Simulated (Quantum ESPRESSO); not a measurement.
# Short convergence ladders for TiB₂ (P6mm, 3 atoms in the cell)

```
CELL_PARAMETERS angstrom
      3.01485     0.00000     0.00000
     -1.50743     2.61094     0.00000
      0.00000     0.00000     3.21385
ATOMIC_POSITIONS crystal
  Ti 0.00000 0.00000 0.01556
  B  0.33333 0.66667 0.50000
  B  0.66667 0.33333 0.50000
```

Base method: PBE, PseudoDojo stringent norm-conserving (PBE) pseudopotentials (plane waves; Quantum ESPRESSO).

Base settings: ecutwfc = 85 Ry; occupations = smearing; smearing = fermi-dirac; degauss = 0.0073499 Ry; potentials = {Ti: Ti.upf, B: B.upf}; K_POINTS = automatic 9 9 7 0 0 0; conv_thr = 1e-11 Ry.

The count of work is k-points × plane waves × bands × iterations; it is no time. Core times come from one kind of shared machine, to one figure; runs under 30 s give none.

**The k-point mesh**

Only quantities that move along the ladder and can be compared are tabulated.

```csv
K_POINTS,free energy less the last step's (meV/atom),pressure (GPa),largest difference of a force vector from the last step's (eV/Å),count of work / last
automatic 2 2 2 0 0 0,211.75,6.01,1.565,0.015
automatic 3 3 2 0 0 0,4.98,3.74,0.435,0.020
automatic 3 3 3 0 0 0,-26.50,3.13,0.076,0.020
automatic 4 4 4 0 0 0,6.30,4.26,0.062,0.044
automatic 5 5 5 0 0 0,5.69,4.30,0.016,0.051
automatic 7 7 5 0 0 0,5.28,4.33,0.032,0.087
automatic 9 9 7 0 0 0,0.46,4.20,0.004,0.16
automatic 18 18 15 0 0 0,0.00,4.18,0.000,1.0
```

Coarsest K_POINTS that holds the forces within 0.01 eV/Å of the last step, with all finer ones: automatic 9 9 7 0 0 0, at 0.16 of the last step's count of work; the step before is off by 0.032 eV/Å.

Coarsest K_POINTS that holds the pressure within 0.5 GPa of the last step, with all finer ones: automatic 4 4 4 0 0 0, at 0.044 of the last step's count of work; the step before is off by 1.0 GPa.

Coarsest K_POINTS that holds the free energy within 2 meV/atom of the last step, with all finer ones: automatic 9 9 7 0 0 0, at 0.16 of the last step's count of work; the step before is off by 5.3 meV/atom.

Two neighbours can agree and both be off: automatic 4 4 4 0 0 0 and automatic 5 5 5 0 0 0 differ by 0.61 meV/atom in the free energy, yet lie about 5.7 meV/atom from the last step.

**The k-point mesh at a smearing width of 0.05 eV**

In this ladder: degauss = 0.0036749 Ry.

The second cell is the first with its lattice scaled by 0.98.

Only quantities that move along the ladder and can be compared are tabulated.

| K_POINTS | free energy less the last step's (meV/atom) | energy of the compressed cell less the first (meV/atom) | pressure (GPa) | largest difference of a force vector from the last step's (eV/Å) | count of work / last | core time / last (rough) |
|---|---|---|---|---|---|---|
| automatic 5 5 4 0 0 0 | 7.52 | 40.54 | 4.32 | 0.057 | 0.044 | – |
| automatic 8 8 6 0 0 0 | -0.97 | 39.84 | 4.11 | 0.006 | 0.11 | – |
| automatic 11 11 9 0 0 0 | -0.02 | 39.91 | 4.13 | 0.004 | 0.22 | 0.2 |
| automatic 17 17 14 0 0 0 | -0.24 | 39.89 | 4.13 | 0.002 | 0.67 | 0.5 |
| automatic 20 20 16 0 0 0 | 0.00 | 39.91 | 4.14 | 0.000 | 1.0 | 1 |

Coarsest K_POINTS that holds the pressure within 0.05 GPa of the last step, with all finer ones: automatic 8 8 6 0 0 0, at 0.11 of the last step's count of work; the step before is off by 0.19 GPa.

Coarsest K_POINTS that holds the forces within 0.02 eV/Å of the last step, with all finer ones: automatic 8 8 6 0 0 0, at 0.11 of the last step's count of work; the step before is off by 0.057 eV/Å.

Coarsest K_POINTS that holds the energy of the compressed cell less the first within 0.5 meV/atom of the last step, with all finer ones: automatic 8 8 6 0 0 0, at 0.11 of the last step's count of work; the step before is off by 0.63 meV/atom.

The energy difference between the two cells stays within 1 meV/atom of the last step's from automatic 5 5 4 0 0 0 on, the total only from automatic 8 8 6 0 0 0 on: much of the error is common to both cells and cancels.

**The SCF threshold**

The mesh stays at the base's, so the ladder's end is converged at best in this setting alone.

Only quantities that move along the ladder and can be compared are tabulated.

```csv
conv_thr,free energy less the last step's (meV/atom),largest difference of a force vector from the last step's (eV/Å),count of work / last
0.0073 Ry,18.06,0.037,0.27
7.3e-05 Ry,0.22,0.001,0.47
7.3e-07 Ry,0.00,0.001,0.53
1e-11 Ry,0.00,0.000,0.87
7.3e-14 Ry,0.00,0.000,1.0
```

Coarsest conv_thr that holds the forces within 0.01 eV/Å of the last step, with all finer ones: 7.3e-05 Ry; the step before is off by 0.037 eV/Å.

Coarsest conv_thr that holds the free energy within 5 meV/atom of the last step, with all finer ones: 7.3e-05 Ry; the step before is off by 18 meV/atom.

On the base run: the starting cell has typed, rounded lattice constants, without a prior relaxation at this level. Its lattice was rescaled by up to half a per cent. One atom was moved a little off its site on purpose. Spin polarisation is off. In the base run, with a pressure of about 4 GPa the cell is away from its equilibrium volume at this level.
